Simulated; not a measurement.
**SrTiO3: stress against strain**

SrTiO3 (cubic perovskite, Pm-3m, 12.199 Å³/atom and stress up to 0.01 GPa in the relaxed cell) under an equal strain ε in the (001) plane with the normal axis free, as in a coherent film. PBE in a plane-wave DFT program (PAW, default set), 420 eV, 8×8×8 Γ-centred mesh, Fermi-Dirac smearing 0.05 eV; ions are relaxed, or left where forces stay under 0.02 eV/Å, within the symmetry of each cell. Stress is positive for a compressed cell.

Here s stands for strain and y for stress xx.

```
strain (%)  stress xx (GPa)
----------  ---------------
-3.00                     ?
-1.20                  4.49
-0.60                  2.18
0.00                   0.01
0.60                  -2.03
1.20                  -3.94
```

Q: Fit y against s with a straight line, and predict the withheld value at s = -3.00.

A: Means: s 0, y 0.142. About the means, the sum of products is -12.642 and the sum of squares of s is 3.6000; the slope is their ratio. Least squares gives y = 0.142 - 3.5117·s. Residuals (row less fit): 0.134, -0.069, -0.132, -0.065, 0.132; standard error 0.144 (degrees of freedom: 3). The slope gives the biaxial elastic modulus of this plane = 351 ± 8 GPa (± standard error of the fit, which holds the terms cut off). At the withheld row, y = 0.142 - 3.5117 × (-3.0) = 10.677 GPa. The calculation gives 12.40 GPa, 1.723 GPa above the prediction (10.5 % of the range of y in the table). The row lies outside the fitted rows, so this is an extrapolation. From the scatter of the fitted rows alone, a prediction at this place has a standard error of 0.276 GPa, so the miss is 6.2 times that.

A polynomial of degree 2 through the 10 other runs of the series gives 12.26 there, so most of the miss is curvature that the fit leaves out. The primitive cell can neither tilt nor turn polar against its symmetry, as such crystals can under strain. SrTiO3 is here the ideal cubic form; the compound is cubic at room temperature and distorts (its octahedra turn) at low temperature. Rows are the converged runs of the series near zero and its far end; series whose fitted rows scatter by over a few per cent of the range, as at a crossing or softening among them, aren't shown in this form, nor equations of state whose B0' disagrees with the runs' pressures. Most that stay on the fit to the last digits aren't either.
